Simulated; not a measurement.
In a bare Nb wire along [100], 9 atoms a period, spin-degenerate bands cross the Fermi level 13 times between Γ and the zone edge.

The numbers are results of PBE (plane waves to 420 eV, PAW), not measurements. Mesh 1×1×20. No spin polarisation, so a magnetic state wasn't tested. It repeats along c; a and b span vacuum. An idealised model, cut from the bulk lattice. Only distortions within the start's symmetry and period were free. Values not marked SOC lack spin–orbit coupling.

### Question
What are the conductance and the two-terminal resistance of a perfect, endless piece?

### Answer
Each crossing on the half of the zone with k > 0 has a partner at −k, so it gives one mode in each direction. Counting spin there are 26 modes, each carrying e²/h = 38.74 μS. G = 26 × 38.74 = 1007.2 μS and R = 1/G = 0.99 kΩ, whatever the length. Scattering by phonons, roughness and contacts can only raise R.
